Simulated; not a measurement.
A geometry from early in the relaxation of Sn on the 1x1 (111) surface of fcc Al, one in a 2x2 cell, started at the site 'hollow Al-Al-Al over Al at depth 4.6 Å'.

```yaml
crystal:
  lattice:
    - [5.71619, 0.00000, 0.00000]
    - [-2.85810, 4.95037, 0.00000]
    - [0.00000, 0.00000, 26.50000]
  atoms:
    - { symbol: Al, position: [0.16667, 0.33333, 0.36842] }
    - { symbol: Al, position: [0.16667, 0.83333, 0.36842] }
    - { symbol: Al, position: [0.66667, 0.33333, 0.36842] }
    - { symbol: Al, position: [0.66667, 0.83333, 0.36842] }
    - { symbol: Al, position: [0.33333, 0.16667, 0.45674] }
    - { symbol: Al, position: [0.33333, 0.66667, 0.45674] }
    - { symbol: Al, position: [0.83333, 0.16667, 0.45674] }
    - { symbol: Al, position: [0.83333, 0.66667, 0.45674] }
    - { symbol: Al, position: [0.00000, 0.00000, 0.54326] }
    - { symbol: Al, position: [0.00000, 0.50000, 0.54326] }
    - { symbol: Al, position: [0.50000, 0.00000, 0.54326] }
    - { symbol: Al, position: [0.50000, 0.50000, 0.54326] }
    - { symbol: Al, position: [0.16667, 0.33333, 0.63158] }
    - { symbol: Al, position: [0.16667, 0.83333, 0.63158] }
    - { symbol: Al, position: [0.66667, 0.33333, 0.63158] }
    - { symbol: Al, position: [0.66667, 0.83333, 0.63158] }
    - { symbol: Sn, position: [0.33333, 0.16667, 0.71083] }
```

Slab: 17 atoms, 7.0 Å thick at the start under the adsorbate (thin: gaps and levels are the slab's own); k 6x6x1, smearing 0.1 eV, dipole-corrected; one frame; start symmetry kept, larger cells not searched; spin-polarised, no spin-orbit, no U, no dispersion correction.

Q: Which of the free atoms feel forces over three tenths of the largest in PBE, and what are they? Held atoms (counted from 1): 1, 2, 3, 4, 5, 6, 7, 8.

A: 

```csv
atom,Fx (eV/Å),Fy,Fz
Sn17,0.00,0.00,1.11
Al13,-0.60,0.35,-0.39
Al14,0.00,-0.69,-0.39
Al15,0.60,0.35,-0.39
```
